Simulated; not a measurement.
## Defect calculation: F interstitial in rock-salt CaO

Computed with PBE, PAW (plane waves to 420 eV). Cell: 64 sites, 2×2×2; final energies on a 2×2×2 shifted mesh. Site at the start: void with 4Ca4O nearest. Charged cells carry a point-charge image correction with potential alignment at far atoms. Dielectric constants: PBE linear response of the host. Host gap at this level: 3.66 eV. A cell of this size leaves errors of a few tenths of an eV. Levels are measured in PBE's own, too narrow, gap. Spin–orbit coupling is left out. Each state is the lowest found from its start.

Formation energies E_f are given with the Fermi level at the valence-band maximum. Chemical conditions: Ca-rich (Δμ(F) = -5.88 eV, bounded by fluorite; only phases computed here count, gases as isolated molecules at 0 K); O-rich (Δμ(F) = -2.93 eV, bounded by fluorite; only phases computed here count, gases as isolated molecules at 0 K). Reference phases: F: F2 molecule in a box.

The name describes the start; the neighbours show where the added atom ended.

```tsv
charge	moment (μB)	point group	largest move off a lattice site (Å)	neighbours of the added atom at the end (Å)	image correction with alignment (eV)	E_f, Ca-rich (eV)	E_f, O-rich (eV)
+1†	not spin-polarised	–	0.32	Ca 2.17, Ca 2.17, Ca 2.17, Ca 2.17	0.13	–	–
0	1.0	C3v	0.46	Ca 2.14, Ca 2.14, Ca 2.14, O 2.16	0.00	6.02	3.07
−1	not spin-polarised	Td	0.34	Ca 2.14, Ca 2.15, Ca 2.15, Ca 2.15	0.03	6.20	3.26
```

† Not settled in this cell, so no level is given: charge +1: a level filled in part, carriers not clearly localised, level within 0.1 eV of a band edge or past it.

Point groups are those of the whole cell at tolerances of 0.03 and 0.1 Å ("near" where only the looser one holds); none is given for unsettled states.

Transition levels above the valence-band maximum: ε(0/−1) = 0.18 eV. With a charge missing or unsettled, these needn't be thermodynamic levels.

Flagged in the runs: a doubtful potential alignment.
